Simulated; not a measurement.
A frame of ab initio MD of a melt of Ta$_{58}$O$_{142}$ on one leg of its quench (1987 K at the leg's start), 950 fs into this leg, kinetic temperature 1706 K, at a set volume. The leg lasts 0.95 ps and starts with fresh velocities, so the frame isn't in equilibrium. It is a model cell: composition and starting density were chosen by hand, and all elements were melted together. Formal charges leave 6 electrons over.

```
CELL_PARAMETERS angstrom
     14.30116     0.00000     0.00000
      0.00000    14.30116     0.00000
      0.00000     0.00000    14.30116
ATOMIC_POSITIONS crystal
  Ta 0.55899 0.73348 0.95735
  Ta 0.10623 0.91136 0.49591
  Ta 0.00658 0.45736 0.24833
  Ta 0.79852 0.25726 0.53861
  Ta 0.45715 0.80899 0.59963
  Ta 0.32491 0.86592 0.38647
  Ta 0.30161 0.09205 0.53309
  Ta 0.80603 0.88487 0.17943
  Ta 0.12359 0.26430 0.46872
  Ta 0.57274 0.37789 0.67328
  Ta 0.47255 0.94138 0.00848
  Ta 0.48186 0.03896 0.39638
  Ta 0.78934 0.05754 0.37911
  Ta 0.82178 0.62258 0.20429
  Ta 0.28381 0.41112 0.21604
  Ta 0.85180 0.28639 0.73250
  Ta 0.02879 0.51616 0.01396
  Ta 0.96053 0.93345 0.99728
  Ta 0.77251 0.54064 0.64354
  Ta 0.61376 0.06514 0.15275
  Ta 0.06821 0.19949 0.71047
  Ta 0.38944 0.98753 0.74066
  Ta 0.43041 0.21706 0.22850
  Ta 0.83342 0.36366 0.97529
  Ta 0.02697 0.96354 0.74506
  Ta 0.26213 0.48561 0.45095
  Ta 0.06996 0.24434 0.08000
  Ta 0.47956 0.47928 0.51180
  Ta 0.83711 0.08562 0.86799
  Ta 0.24950 0.06272 0.12168
  Ta 0.06366 0.89610 0.22232
  Ta 0.63560 0.17476 0.70775
  Ta 0.27261 0.45595 0.94500
  Ta 0.24372 0.96048 0.90448
  Ta 0.31890 0.65382 0.25537
  Ta 0.47460 0.16382 0.90786
  Ta 0.54038 0.59205 0.34758
  Ta 0.00953 0.06654 0.36975
  Ta 0.73616 0.76905 0.74802
  Ta 0.60716 0.52937 0.10861
  Ta 0.04030 0.62862 0.46266
  Ta 0.62236 0.95473 0.59490
  Ta 0.51367 0.60834 0.77759
  Ta 0.78163 0.68336 0.43131
  Ta 0.86586 0.89026 0.55978
  Ta 0.00845 0.47817 0.73260
  Ta 0.85651 0.18249 0.08845
  Ta 0.34846 0.67103 0.99520
  Ta 0.37913 0.26977 0.67306
  Ta 0.91858 0.40489 0.46398
  Ta 0.74368 0.87009 0.98162
  Ta 0.26562 0.20131 0.88212
  Ta 0.64232 0.28916 0.20146
  Ta 0.25960 0.51590 0.70074
  Ta 0.11619 0.70551 0.68340
  Ta 0.59416 0.39196 0.89378
  Ta 0.06842 0.68402 0.18541
  Ta 0.12747 0.75251 0.94591
  O  0.14176 0.45792 0.67306
  O  0.72292 0.58324 0.12095
  O  0.40676 0.56707 0.74292
  O  0.06172 0.22624 0.36415
  O  0.30578 0.99807 0.43064
  O  0.34553 0.96657 0.03302
  O  0.35505 0.89026 0.65552
  O  0.73293 0.78181 0.19896
  O  0.04008 0.35877 0.13913
  O  0.28863 0.57973 0.36551
  O  0.90727 0.06737 0.99553
  O  0.21494 0.17189 0.44206
  O  0.68003 0.27744 0.61398
  O  0.57502 0.58567 0.22151
  O  0.80689 0.80549 0.46381
  O  0.73988 0.97832 0.09566
  O  0.01343 0.03300 0.24798
  O  0.60988 0.08455 0.60936
  O  0.90144 0.46744 0.01248
  O  0.40852 0.80597 0.47202
  O  0.56908 0.83608 0.53968
  O  0.63829 0.30974 0.78321
  O  0.04139 0.95869 0.09321
  O  0.05978 0.04035 0.49975
  O  0.89689 0.13857 0.34443
  O  0.75136 0.62897 0.55552
  O  0.85625 0.84492 0.05708
  O  0.16548 0.20735 0.79687
  O  0.88858 0.50837 0.71285
  O  0.44839 0.37879 0.62539
  O  0.55232 0.51009 0.60954
  O  0.95298 0.97669 0.86056
  O  0.99559 0.50934 0.84888
  O  0.20297 0.01072 0.57720
  O  0.49072 0.70840 0.68667
  O  0.29980 0.05798 0.83602
  O  0.20151 0.84613 0.98114
  O  0.61860 0.70083 0.82782
  O  0.80674 0.48578 0.51315
  O  0.17722 0.16889 0.14298
  O  0.14098 0.96119 0.84064
  O  0.22155 0.64256 0.64406
  O  0.91826 0.97856 0.66724
  O  0.34818 0.23038 0.55304
  O  0.94119 0.67828 0.17086
  O  0.07085 0.84119 0.71073
  O  0.93532 0.16382 0.77237
  O  0.26960 0.77372 0.29636
  O  0.73113 0.14462 0.15023
  O  0.16253 0.57118 0.49525
  O  0.16662 0.38283 0.43440
  O  0.73289 0.14358 0.45067
  O  0.66632 0.41677 0.16192
  O  0.42270 0.94446 0.32495
  O  0.75486 0.16498 0.76928
  O  0.80991 0.18585 0.95560
  O  0.08203 0.78338 0.09874
  O  0.64470 0.66959 0.38554
  O  0.23009 0.53407 0.82310
  O  0.86385 0.28822 0.43204
  O  0.98424 0.15245 0.13989
  O  0.11103 0.22690 0.59727
  O  0.89236 0.50412 0.20498
  O  0.09154 0.93125 0.36349
  O  0.02835 0.59185 0.33065
  O  0.36082 0.09546 0.66698
  O  0.60309 0.98005 0.45323
  O  0.51633 0.28048 0.92623
  O  0.83381 0.31016 0.12238
  O  0.16890 0.43990 0.25909
  O  0.47335 0.61004 0.47177
  O  0.19254 0.64095 0.21672
  O  0.47105 0.00468 0.87507
  O  0.14958 0.70936 0.82728
  O  0.93585 0.86864 0.22268
  O  0.36990 0.12706 0.15507
  O  0.87595 0.99442 0.45487
  O  0.55439 0.46527 0.40390
  O  0.18639 0.97698 0.19580
  O  0.51913 0.25190 0.66288
  O  0.45514 0.16811 0.35322
  O  0.75302 0.97000 0.57158
  O  0.84240 0.79831 0.65799
  O  0.98410 0.85777 0.51331
  O  0.20604 0.06286 0.99751
  O  0.80085 0.58219 0.32620
  O  0.55388 0.12651 0.79540
  O  0.98590 0.50733 0.50120
  O  0.69094 0.74638 0.99680
  O  0.05544 0.54400 0.13267
  O  0.31458 0.28088 0.24501
  O  0.95024 0.28679 0.02142
  O  0.60090 0.87555 0.94603
  O  0.43870 0.67366 0.88460
  O  0.56233 0.63913 0.04987
  O  0.33493 0.50261 0.56566
  O  0.43161 0.06578 0.51241
  O  0.51788 0.96762 0.12274
  O  0.84763 0.35808 0.61560
  O  0.14361 0.45655 0.98688
  O  0.22280 0.65018 0.98951
  O  0.54152 0.45582 0.00926
  O  0.21765 0.84678 0.50379
  O  0.35464 0.52203 0.23443
  O  0.44926 0.68629 0.30580
  O  0.00948 0.82302 0.93234
  O  0.48917 0.94096 0.66371
  O  0.38268 0.42413 0.41579
  O  0.49041 0.33164 0.18064
  O  0.37503 0.54413 0.98377
  O  0.02123 0.34378 0.51907
  O  0.71264 0.39068 0.94171
  O  0.55740 0.08015 0.02252
  O  0.79140 0.83146 0.86727
  O  0.80649 0.97803 0.27517
  O  0.88439 0.20269 0.61258
  O  0.77432 0.63807 0.74478
  O  0.60133 0.03753 0.26058
  O  0.33400 0.89575 0.82267
  O  0.03784 0.61630 0.70177
  O  0.64661 0.86315 0.70296
  O  0.55935 0.19709 0.16511
  O  0.36140 0.19137 0.97449
  O  0.34875 0.69433 0.12435
  O  0.68512 0.30024 0.31123
  O  0.07889 0.07429 0.70405
  O  0.43918 0.80549 0.97411
  O  0.68800 0.44401 0.68732
  O  0.27603 0.42155 0.09138
  O  0.03120 0.64316 0.98980
  O  0.07083 0.78194 0.30210
  O  0.98557 0.33451 0.72013
  O  0.86913 0.37760 0.85565
  O  0.39243 0.22023 0.80881
  O  0.29444 0.33954 0.92491
  O  0.28830 0.36632 0.70133
  O  0.94313 0.42018 0.34795
  O  0.07228 0.71736 0.55357
  O  0.55440 0.48013 0.80643
  O  0.14132 0.21564 0.96638
  O  0.75749 0.00935 0.91365
  O  0.90152 0.65879 0.46687
```

The numbers are results of PBE, scalar-relativistic without spin-orbit coupling (plane waves to 420 eV, PAW), not measurements. Sampling: the zone centre alone; Fermi-Dirac width 0.1 eV; no spin polarisation. One k-point is coarse where levels lie close to the Fermi energy, as here: forces can move by some tenths of an eV/Å on a denser mesh.

**Question.** List the forces that the calculation returns.

**Answer.** 
```json
[
 {"atom": "Ta1", "Fx": "2.01", "Fy": "1.67", "Fz": "-1.98"},
 {"atom": "Ta2", "Fx": "0.99", "Fy": "2.55", "Fz": "0.22"},
 {"atom": "Ta3", "Fx": "3.78", "Fy": "1.76", "Fz": "-4.22"},
 {"atom": "Ta4", "Fx": "-3.09", "Fy": "-2.19", "Fz": "-0.83"},
 {"atom": "Ta5", "Fx": "-0.63", "Fy": "1.06", "Fz": "1.59"},
 {"atom": "Ta6", "Fx": "-0.32", "Fy": "-0.46", "Fz": "2.12"},
 {"atom": "Ta7", "Fx": "-4.39", "Fy": "-0.18", "Fz": "-0.56"},
 {"atom": "Ta8", "Fx": "-0.27", "Fy": "-0.23", "Fz": "1.32"},
 {"atom": "Ta9", "Fx": "0.27", "Fy": "1.43", "Fz": "-1.86"},
 {"atom": "Ta10", "Fx": "1.39", "Fy": "-0.16", "Fz": "0.66"},
 {"atom": "Ta11", "Fx": "0.67", "Fy": "1.17", "Fz": "-4.05"},
 {"atom": "Ta12", "Fx": "2.07", "Fy": "-0.50", "Fz": "0.75"},
 {"atom": "Ta13", "Fx": "3.20", "Fy": "0.39", "Fz": "0.71"},
 {"atom": "Ta14", "Fx": "-0.21", "Fy": "-1.27", "Fz": "0.15"},
 {"atom": "Ta15", "Fx": "1.43", "Fy": "0.83", "Fz": "0.13"},
 {"atom": "Ta16", "Fx": "2.55", "Fy": "-0.72", "Fz": "0.12"},
 {"atom": "Ta17", "Fx": "-0.78", "Fy": "0.69", "Fz": "-4.72"},
 {"atom": "Ta18", "Fx": "-0.32", "Fy": "-1.33", "Fz": "-0.14"},
 {"atom": "Ta19", "Fx": "1.44", "Fy": "-3.62", "Fz": "0.21"},
 {"atom": "Ta20", "Fx": "3.36", "Fy": "2.30", "Fz": "-13.84"},
 {"atom": "Ta21", "Fx": "-3.48", "Fy": "2.64", "Fz": "2.27"},
 {"atom": "Ta22", "Fx": "0.55", "Fy": "-1.25", "Fz": "1.91"},
 {"atom": "Ta23", "Fx": "-1.08", "Fy": "2.35", "Fz": "0.11"},
 {"atom": "Ta24", "Fx": "4.43", "Fy": "-1.34", "Fz": "2.43"},
 {"atom": "Ta25", "Fx": "-1.61", "Fy": "-2.72", "Fz": "0.65"},
 {"atom": "Ta26", "Fx": "0.29", "Fy": "-0.18", "Fz": "0.11"},
 {"atom": "Ta27", "Fx": "-0.54", "Fy": "-1.68", "Fz": "-0.49"},
 {"atom": "Ta28", "Fx": "-4.59", "Fy": "1.01", "Fz": "-3.21"},
 {"atom": "Ta29", "Fx": "3.98", "Fy": "3.04", "Fz": "-0.23"},
 {"atom": "Ta30", "Fx": "0.25", "Fy": "0.75", "Fz": "-0.48"},
 {"atom": "Ta31", "Fx": "0.43", "Fy": "0.80", "Fz": "0.63"},
 {"atom": "Ta32", "Fx": "-1.70", "Fy": "0.92", "Fz": "-0.98"},
 {"atom": "Ta33", "Fx": "-2.18", "Fy": "5.04", "Fz": "3.16"},
 {"atom": "Ta34", "Fx": "2.94", "Fy": "-1.63", "Fz": "3.19"},
 {"atom": "Ta35", "Fx": "1.86", "Fy": "-0.36", "Fz": "0.54"},
 {"atom": "Ta36", "Fx": "0.95", "Fy": "-4.40", "Fz": "1.10"},
 {"atom": "Ta37", "Fx": "0.34", "Fy": "3.46", "Fz": "2.93"},
 {"atom": "Ta38", "Fx": "-0.17", "Fy": "3.10", "Fz": "1.72"},
 {"atom": "Ta39", "Fx": "1.50", "Fy": "1.11", "Fz": "1.50"},
 {"atom": "Ta40", "Fx": "-0.45", "Fy": "-2.20", "Fz": "1.13"},
 {"atom": "Ta41", "Fx": "-0.30", "Fy": "-4.66", "Fz": "-0.47"},
 {"atom": "Ta42", "Fx": "0.19", "Fy": "-1.39", "Fz": "-1.60"},
 {"atom": "Ta43", "Fx": "0.10", "Fy": "3.01", "Fz": "0.36"},
 {"atom": "Ta44", "Fx": "-1.85", "Fy": "-2.61", "Fz": "1.49"},
 {"atom": "Ta45", "Fx": "-1.07", "Fy": "0.27", "Fz": "1.53"},
 {"atom": "Ta46", "Fx": "2.49", "Fy": "-1.16", "Fz": "-1.46"},
 {"atom": "Ta47", "Fx": "1.27", "Fy": "0.19", "Fz": "-0.07"},
 {"atom": "Ta48", "Fx": "0.90", "Fy": "0.74", "Fz": "1.40"},
 {"atom": "Ta49", "Fx": "-0.40", "Fy": "0.67", "Fz": "-0.78"},
 {"atom": "Ta50", "Fx": "-2.53", "Fy": "0.84", "Fz": "9.58"},
 {"atom": "Ta51", "Fx": "-4.03", "Fy": "0.08", "Fz": "-1.22"},
 {"atom": "Ta52", "Fx": "-0.79", "Fy": "-0.31", "Fz": "2.59"},
 {"atom": "Ta53", "Fx": "2.46", "Fy": "5.15", "Fz": "-3.06"},
 {"atom": "Ta54", "Fx": "-0.30", "Fy": "-1.90", "Fz": "-3.44"},
 {"atom": "Ta55", "Fx": "1.14", "Fy": "3.77", "Fz": "0.23"},
 {"atom": "Ta56", "Fx": "-3.48", "Fy": "-1.56", "Fz": "1.47"},
 {"atom": "Ta57", "Fx": "2.98", "Fy": "1.18", "Fz": "2.24"},
 {"atom": "Ta58", "Fx": "-4.07", "Fy": "-3.11", "Fz": "0.48"},
 {"atom": "O59", "Fx": "-0.13", "Fy": "1.43", "Fz": "0.80"},
 {"atom": "O60", "Fx": "2.84", "Fy": "0.97", "Fz": "-0.59"},
 {"atom": "O61", "Fx": "-4.83", "Fy": "-2.55", "Fz": "-1.27"},
 {"atom": "O62", "Fx": "-1.71", "Fy": "-2.91", "Fz": "-0.70"},
 {"atom": "O63", "Fx": "-0.55", "Fy": "-1.12", "Fz": "-1.04"},
 {"atom": "O64", "Fx": "0.07", "Fy": "0.16", "Fz": "0.18"},
 {"atom": "O65", "Fx": "-2.27", "Fy": "-2.49", "Fz": "-1.42"},
 {"atom": "O66", "Fx": "1.38", "Fy": "-0.69", "Fz": "0.64"},
 {"atom": "O67", "Fx": "0.78", "Fy": "1.46", "Fz": "2.46"},
 {"atom": "O68", "Fx": "-0.76", "Fy": "0.75", "Fz": "1.58"},
 {"atom": "O69", "Fx": "0.54", "Fy": "-1.05", "Fz": "0.27"},
 {"atom": "O70", "Fx": "2.08", "Fy": "-1.61", "Fz": "1.96"},
 {"atom": "O71", "Fx": "-0.13", "Fy": "-0.35", "Fz": "-0.36"},
 {"atom": "O72", "Fx": "-0.55", "Fy": "-1.47", "Fz": "-0.72"},
 {"atom": "O73", "Fx": "-0.72", "Fy": "1.75", "Fz": "-0.01"},
 {"atom": "O74", "Fx": "-1.25", "Fy": "-1.79", "Fz": "0.39"},
 {"atom": "O75", "Fx": "0.84", "Fy": "-1.57", "Fz": "0.52"},
 {"atom": "O76", "Fx": "0.40", "Fy": "1.39", "Fz": "1.81"},
 {"atom": "O77", "Fx": "-0.09", "Fy": "0.99", "Fz": "0.35"},
 {"atom": "O78", "Fx": "-1.81", "Fy": "0.55", "Fz": "-0.62"},
 {"atom": "O79", "Fx": "0.10", "Fy": "-0.18", "Fz": "0.91"},
 {"atom": "O80", "Fx": "0.21", "Fy": "-0.33", "Fz": "1.22"},
 {"atom": "O81", "Fx": "-0.65", "Fy": "-0.40", "Fz": "-1.29"},
 {"atom": "O82", "Fx": "-1.19", "Fy": "0.15", "Fz": "-1.84"},
 {"atom": "O83", "Fx": "-1.38", "Fy": "-1.86", "Fz": "0.52"},
 {"atom": "O84", "Fx": "-2.02", "Fy": "3.65", "Fz": "-1.35"},
 {"atom": "O85", "Fx": "2.76", "Fy": "0.93", "Fz": "-1.07"},
 {"atom": "O86", "Fx": "-0.27", "Fy": "0.71", "Fz": "-1.94"},
 {"atom": "O87", "Fx": "-2.94", "Fy": "0.55", "Fz": "-2.42"},
 {"atom": "O88", "Fx": "-1.42", "Fy": "1.89", "Fz": "-1.49"},
 {"atom": "O89", "Fx": "1.99", "Fy": "0.95", "Fz": "3.03"},
 {"atom": "O90", "Fx": "-0.61", "Fy": "1.08", "Fz": "-1.10"},
 {"atom": "O91", "Fx": "1.69", "Fy": "-0.26", "Fz": "3.33"},
 {"atom": "O92", "Fx": "1.32", "Fy": "0.81", "Fz": "-0.29"},
 {"atom": "O93", "Fx": "0.00", "Fy": "1.62", "Fz": "-1.73"},
 {"atom": "O94", "Fx": "-0.09", "Fy": "4.16", "Fz": "-0.34"},
 {"atom": "O95", "Fx": "2.55", "Fy": "2.02", "Fz": "-0.22"},
 {"atom": "O96", "Fx": "-0.33", "Fy": "0.43", "Fz": "0.71"},
 {"atom": "O97", "Fx": "0.78", "Fy": "-1.55", "Fz": "0.41"},
 {"atom": "O98", "Fx": "-0.54", "Fy": "0.54", "Fz": "0.13"},
 {"atom": "O99", "Fx": "-3.85", "Fy": "-0.04", "Fz": "-2.15"},
 {"atom": "O100", "Fx": "1.48", "Fy": "-1.19", "Fz": "1.66"},
 {"atom": "O101", "Fx": "0.98", "Fy": "-1.47", "Fz": "-0.30"},
 {"atom": "O102", "Fx": "-0.78", "Fy": "-0.28", "Fz": "0.80"},
 {"atom": "O103", "Fx": "-4.08", "Fy": "-0.15", "Fz": "0.25"},
 {"atom": "O104", "Fx": "-0.11", "Fy": "1.01", "Fz": "-0.74"},
 {"atom": "O105", "Fx": "-0.25", "Fy": "1.52", "Fz": "0.86"},
 {"atom": "O106", "Fx": "1.51", "Fy": "3.54", "Fz": "2.47"},
 {"atom": "O107", "Fx": "1.31", "Fy": "1.94", "Fz": "0.13"},
 {"atom": "O108", "Fx": "-1.41", "Fy": "0.07", "Fz": "-1.16"},
 {"atom": "O109", "Fx": "2.70", "Fy": "1.05", "Fz": "0.04"},
 {"atom": "O110", "Fx": "-0.64", "Fy": "2.29", "Fz": "1.64"},
 {"atom": "O111", "Fx": "-0.73", "Fy": "-1.00", "Fz": "-0.48"},
 {"atom": "O112", "Fx": "0.44", "Fy": "-1.09", "Fz": "-0.22"},
 {"atom": "O113", "Fx": "1.56", "Fy": "-0.39", "Fz": "0.57"},
 {"atom": "O114", "Fx": "-1.06", "Fy": "2.38", "Fz": "0.25"},
 {"atom": "O115", "Fx": "0.74", "Fy": "-0.61", "Fz": "2.55"},
 {"atom": "O116", "Fx": "-0.14", "Fy": "-0.95", "Fz": "-0.05"},
 {"atom": "O117", "Fx": "1.26", "Fy": "-1.35", "Fz": "2.73"},
 {"atom": "O118", "Fx": "-1.43", "Fy": "-1.18", "Fz": "-0.52"},
 {"atom": "O119", "Fx": "-1.27", "Fy": "2.04", "Fz": "-1.50"},
 {"atom": "O120", "Fx": "1.22", "Fy": "-0.82", "Fz": "0.62"},
 {"atom": "O121", "Fx": "0.33", "Fy": "0.47", "Fz": "-0.91"},
 {"atom": "O122", "Fx": "-0.18", "Fy": "1.11", "Fz": "0.48"},
 {"atom": "O123", "Fx": "0.59", "Fy": "-0.86", "Fz": "-1.70"},
 {"atom": "O124", "Fx": "-0.97", "Fy": "0.75", "Fz": "-0.08"},
 {"atom": "O125", "Fx": "-2.26", "Fy": "1.75", "Fz": "-0.90"},
 {"atom": "O126", "Fx": "2.36", "Fy": "2.47", "Fz": "0.50"},
 {"atom": "O127", "Fx": "-2.63", "Fy": "-1.53", "Fz": "-0.21"},
 {"atom": "O128", "Fx": "-2.03", "Fy": "0.13", "Fz": "0.35"},
 {"atom": "O129", "Fx": "0.04", "Fy": "-1.57", "Fz": "0.16"},
 {"atom": "O130", "Fx": "-1.61", "Fy": "-0.22", "Fz": "-1.16"},
 {"atom": "O131", "Fx": "-0.91", "Fy": "0.59", "Fz": "0.70"},
 {"atom": "O132", "Fx": "-0.04", "Fy": "0.94", "Fz": "-1.40"},
 {"atom": "O133", "Fx": "-0.83", "Fy": "-0.03", "Fz": "-0.59"},
 {"atom": "O134", "Fx": "-0.21", "Fy": "-1.01", "Fz": "0.27"},
 {"atom": "O135", "Fx": "0.72", "Fy": "0.37", "Fz": "-1.00"},
 {"atom": "O136", "Fx": "1.04", "Fy": "0.62", "Fz": "-0.83"},
 {"atom": "O137", "Fx": "0.54", "Fy": "-0.89", "Fz": "0.21"},
 {"atom": "O138", "Fx": "0.38", "Fy": "-2.80", "Fz": "0.68"},
 {"atom": "O139", "Fx": "0.80", "Fy": "-1.27", "Fz": "-1.03"},
 {"atom": "O140", "Fx": "-0.69", "Fy": "-1.05", "Fz": "0.64"},
 {"atom": "O141", "Fx": "-1.94", "Fy": "0.42", "Fz": "0.72"},
 {"atom": "O142", "Fx": "0.93", "Fy": "0.18", "Fz": "0.18"},
 {"atom": "O143", "Fx": "0.07", "Fy": "-0.94", "Fz": "-0.76"},
 {"atom": "O144", "Fx": "-0.35", "Fy": "2.49", "Fz": "-0.28"},
 {"atom": "O145", "Fx": "0.33", "Fy": "0.86", "Fz": "0.35"},
 {"atom": "O146", "Fx": "2.73", "Fy": "4.90", "Fz": "0.89"},
 {"atom": "O147", "Fx": "0.95", "Fy": "0.55", "Fz": "0.65"},
 {"atom": "O148", "Fx": "0.72", "Fy": "0.85", "Fz": "4.26"},
 {"atom": "O149", "Fx": "0.66", "Fy": "0.32", "Fz": "0.22"},
 {"atom": "O150", "Fx": "0.61", "Fy": "-2.10", "Fz": "-2.50"},
 {"atom": "O151", "Fx": "-0.85", "Fy": "0.29", "Fz": "1.25"},
 {"atom": "O152", "Fx": "2.65", "Fy": "-0.99", "Fz": "-1.25"},
 {"atom": "O153", "Fx": "-1.70", "Fy": "1.69", "Fz": "-1.67"},
 {"atom": "O154", "Fx": "-0.88", "Fy": "0.59", "Fz": "0.68"},
 {"atom": "O155", "Fx": "2.59", "Fy": "-0.58", "Fz": "-0.66"},
 {"atom": "O156", "Fx": "0.24", "Fy": "-2.16", "Fz": "2.59"},
 {"atom": "O157", "Fx": "-0.73", "Fy": "1.01", "Fz": "1.00"},
 {"atom": "O158", "Fx": "0.03", "Fy": "-0.14", "Fz": "-1.41"},
 {"atom": "O159", "Fx": "-0.86", "Fy": "0.73", "Fz": "-0.53"},
 {"atom": "O160", "Fx": "1.64", "Fy": "-0.68", "Fz": "-1.72"},
 {"atom": "O161", "Fx": "1.01", "Fy": "-0.67", "Fz": "-2.42"},
 {"atom": "O162", "Fx": "0.92", "Fy": "-1.30", "Fz": "-1.67"},
 {"atom": "O163", "Fx": "-0.80", "Fy": "-1.10", "Fz": "-0.24"},
 {"atom": "O164", "Fx": "0.64", "Fy": "0.82", "Fz": "0.25"},
 {"atom": "O165", "Fx": "5.31", "Fy": "0.41", "Fz": "-0.79"},
 {"atom": "O166", "Fx": "-1.74", "Fy": "0.02", "Fz": "0.51"},
 {"atom": "O167", "Fx": "-0.08", "Fy": "0.00", "Fz": "1.97"},
 {"atom": "O168", "Fx": "-0.89", "Fy": "-1.40", "Fz": "-0.31"},
 {"atom": "O169", "Fx": "-1.24", "Fy": "-0.79", "Fz": "-0.10"},
 {"atom": "O170", "Fx": "-1.06", "Fy": "0.57", "Fz": "0.76"},
 {"atom": "O171", "Fx": "-1.96", "Fy": "1.64", "Fz": "-3.18"},
 {"atom": "O172", "Fx": "-0.54", "Fy": "-1.33", "Fz": "-3.30"},
 {"atom": "O173", "Fx": "-1.60", "Fy": "-0.08", "Fz": "-0.45"},
 {"atom": "O174", "Fx": "0.25", "Fy": "-2.15", "Fz": "0.62"},
 {"atom": "O175", "Fx": "-1.38", "Fy": "1.14", "Fz": "-0.87"},
 {"atom": "O176", "Fx": "-2.10", "Fy": "-2.45", "Fz": "13.07"},
 {"atom": "O177", "Fx": "-1.44", "Fy": "-0.48", "Fz": "1.28"},
 {"atom": "O178", "Fx": "-2.30", "Fy": "-2.77", "Fz": "0.66"},
 {"atom": "O179", "Fx": "2.26", "Fy": "-1.06", "Fz": "0.11"},
 {"atom": "O180", "Fx": "-1.60", "Fy": "-5.95", "Fz": "-0.21"},
 {"atom": "O181", "Fx": "0.67", "Fy": "-1.89", "Fz": "1.10"},
 {"atom": "O182", "Fx": "0.86", "Fy": "-0.29", "Fz": "-0.82"},
 {"atom": "O183", "Fx": "-0.04", "Fy": "-0.83", "Fz": "2.71"},
 {"atom": "O184", "Fx": "0.89", "Fy": "-1.46", "Fz": "-0.65"},
 {"atom": "O185", "Fx": "0.20", "Fy": "0.16", "Fz": "2.02"},
 {"atom": "O186", "Fx": "2.89", "Fy": "2.60", "Fz": "-0.46"},
 {"atom": "O187", "Fx": "0.16", "Fy": "-0.22", "Fz": "-2.07"},
 {"atom": "O188", "Fx": "0.56", "Fy": "-0.60", "Fz": "-0.44"},
 {"atom": "O189", "Fx": "0.35", "Fy": "-1.68", "Fz": "-3.74"},
 {"atom": "O190", "Fx": "0.93", "Fy": "-0.80", "Fz": "0.72"},
 {"atom": "O191", "Fx": "-0.51", "Fy": "-2.39", "Fz": "-2.69"},
 {"atom": "O192", "Fx": "-1.56", "Fy": "0.12", "Fz": "-1.02"},
 {"atom": "O193", "Fx": "0.31", "Fy": "-3.26", "Fz": "-2.32"},
 {"atom": "O194", "Fx": "1.35", "Fy": "-0.28", "Fz": "0.41"},
 {"atom": "O195", "Fx": "0.69", "Fy": "-0.53", "Fz": "-5.42"},
 {"atom": "O196", "Fx": "0.37", "Fy": "1.14", "Fz": "0.59"},
 {"atom": "O197", "Fx": "0.36", "Fy": "0.73", "Fz": "-0.26"},
 {"atom": "O198", "Fx": "0.27", "Fy": "1.65", "Fz": "0.90"},
 {"atom": "O199", "Fx": "-3.07", "Fy": "-3.51", "Fz": "0.32"},
 {"atom": "O200", "Fx": "2.25", "Fy": "0.09", "Fz": "-0.60"}
]
```
(forces in eV/Å)
